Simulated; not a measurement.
Functionals compared on the (100) surface of silicon, 2 pairs of surface atoms bonded, Cl on every dangling bond (bottom of the slab: built like the top, H on every dangling bond, free), in the program (plane waves, PAW). The structure was relaxed with PBE; the other rows are single points on it. Cutoff 420 eV (500 eV for r2SCAN). HSE06 used the coarser mesh 2x2x1.

Model: 48-atom slab, 15.8 Å thick at the start with caps and adatoms, 4x4x1 mesh, Fermi-Dirac 0.025 eV, dipole correction, 8 atoms held, the rest relaxed; symmetry of the start imposed; no spin, no spin-orbit, no U. It is one candidate, not shown to be the stable structure of the face. These notes are the PBE run's.

| functional | gap of the slab on its k-mesh (eV) | highest filled level below the top vacuum level (eV) | rough cost of the single point |
|---|---|---|---|
| PBE | 0.95 | 5.96 | – |
| r2SCAN | ___ | ___ | very roughly 4 core-minutes |

Q: Some entries are withheld; supply them.

A: 
- r2SCAN, gap of the slab on its k-mesh (eV): 1.17
- r2SCAN, highest filled level below the top vacuum level (eV): 6.17

The program is an electronic-structure code.
